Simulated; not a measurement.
Starting structure for a constructed model of the (100) surface of fcc Ag, a layer of Ir in place of the second plane (bottom of the slab: a bare face, its two planes held).

```xyz
6
Lattice="2.9334 0.0000 0.0000 0.0000 2.9334 0.0000 0.0000 0.0000 26.5000" Properties=species:S:1:pos:R:3 pbc="T T T"
Ag     1.4667     1.4667     8.0885
Ag     0.0000     0.0000    10.1627
Ag     1.4667     1.4667    12.2369
Ag     0.0000     0.0000    14.3111
Ir     1.4667     1.4667    16.3613
Ag     0.0000     0.0000    18.4115
```

Level of theory: PBE (plane waves to 420 eV, PAW).

Slab: 6 atoms, 10.3 Å thick at the start (thin: gaps and levels are the slab's own); k 13x13x1, smearing 0.1 eV, dipole-corrected; 2 atoms held, the rest relaxed; start symmetry kept, larger cells not searched; no spin, no spin-orbit, no U. Held atoms (counted from 1): 1, 2.

### Question
Which atoms move most when this structure relaxes, how far, and what energy is gained?

### Answer
the energy falls by 0.070 eV. It is one candidate, not shown to be the stable structure of the face. Moves over a fifth of the largest (Å, atoms counted from 1):

```
atom    Δx    Δy     Δz
----  ----  ----  -----
Ag6   0.00  0.00  -0.24
Ir5   0.00  0.00  -0.09
```

Path of the relaxation:

| step | E − E_final (eV) | largest force component (eV/Å) |
|---|---|---|
| 1 | 0.070 | 0.591 |
| 2 | 0.013 | 0.310 |
| 3 | 0.000 | 0.018 |
| 4 | 0.000 | 0.018 |
